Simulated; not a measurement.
Crystal: AlAs (F-43m, zinc blende, 2 atoms a cell, 22.9 Å³ an atom); both levels run on this one cell.

Complex bands along the normal of (111) by the program (plane waves, PAW, no spin-orbit coupling). r2SCAN gives a gap of 1.81 eV and a slowest mid-gap decay of 0.128 1/Å.

Question: What does PBE give on the same cell, and what does that do to the current through 2 nm?

Answer: Gap 1.46 eV, κ = 0.106 1/Å. PBE's slower decay lets more current through. For the slowest-decaying state alone, leaving out other wavevectors and the contacts, the mid-gap transmission through 2 nm rises by exp(2 × 20 × (0.128 − 0.106)) = a factor of 2.4 against r2SCAN.

The program is a quantum-chemistry and plane-wave code.
